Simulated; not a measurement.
Start from BeSe in the zinc blende structure (space group F-43m, No. 216; a = 5.1777 Å).

Structures relaxed with the program, PBE, PAW, cutoff 420 eV, spin-orbit coupling left out.

Base:

Simulated powder pattern, Cu Kα1, λ = 1.54056 Å (kinematic, ideal powder, no thermal factors, no anomalous dispersion; the 10 strongest lines at most, above 2 %, up to 2θ = 90°):

```tsv
2θ (°)	I/Imax (%)	hkl
29.86	100	(111)
34.62	42	(200)
49.77	40	(220)
59.13	42	(311)
62.04	10	(222)
73.04	6.4	(400)
80.85	17	(331)
83.41	13	(420)
```

Perturbation: cell and atoms relaxed at a pressure of 15 GPa.

Problem. Where do the lines fall after the change?

Solution. 
Simulated powder pattern, Cu Kα1, λ = 1.54056 Å (kinematic, ideal powder, no thermal factors, no anomalous dispersion; the 10 strongest lines at most, above 2 %, up to 2θ = 90°):

| 2θ (°) | I/Imax (%) | hkl |
|---|---|---|
| 31.43 | 100 | (111) |
| 36.45 | 42 | (200) |
| 52.50 | 39 | (220) |
| 62.48 | 40 | (311) |
| 65.59 | 9.9 | (222) |
| 77.43 | 6.3 | (400) |
| 85.94 | 17 | (331) |
| 88.74 | 14 | (420) |

The indices refer to the base's conventional cell; one index is shown for lines that coincide.

Load acts through the strain it causes; cell and atoms are relaxed under it. Stability against distortions was not tested. No other phases were tried under pressure.
